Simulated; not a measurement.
The reference is Cs₂NaBiF₆ (space group Fm-3m, No. 225; a = 9.352 Å). Axes: x, y, z lie along the cube axes.

(Cell as relaxed with PBE.)

Levels (PAW, earlier PAW set): PBE (420 eV, no spin-orbit coupling); PBEsol (420 eV, no spin-orbit coupling).

Each level relaxes its own structure.

| base | PBE | PBEsol |
|---|---|---|
| volume per atom | 20.45 Å³ | 19.16 Å³ |
| lattice parameter a | 17.673 bohr | 17.295 bohr |
| band gap | 5.04 eV | 4.97 eV |

The change: uniaxial strain ε_xx = +4.33 %, all other strain components held at zero; the atoms relax in the strained cell.

```tsv
quantity	PBE	PBEsol
pressure (mean of the normal stresses, compression positive)	-0.97 GPa	(withheld)
energy relative to the base (free energy F)	+4.5 meV/atom	(withheld)
valley order (the lowest conduction-band minima on the path, energy above the VBM, named in the base's zone)	a point along [111], about 0.3 Å⁻¹ from Γ 4.99 eV; a point along [100], about 0.3 Å⁻¹ from Γ 5.00 eV; a point along [011], about 0.3 Å⁻¹ from Γ 5.03 eV; a point along [010], about 0.3 Å⁻¹ from Γ 5.05 eV	(withheld)
```

Problem. What does PBEsol give?

Solution. 
- pressure (mean of the normal stresses, compression positive), PBEsol: -1.12 GPa
- energy relative to the base (free energy F), PBEsol: +5.3 meV/atom
- valley order (the lowest conduction-band minima on the path, energy above the VBM, named in the base's zone), PBEsol: a point along [100], about 0.1 Å⁻¹ from Γ 4.91 eV; a point along [011], about 0.2 Å⁻¹ from Γ 4.97 eV

PBE's pressure lies 0.15 GPa above PBEsol's; PBE's energy relative to the base lies 0.8 meV/atom below PBEsol's; they order the valleys differently. Neither level is exact; PBEsol is the comparison here, not a measurement.

Spin-orbit coupling, missing from the scalar runs, can matter with Bi. Gaps are read on the SCF mesh and a high-symmetry path. Stability against distortions was not tested.
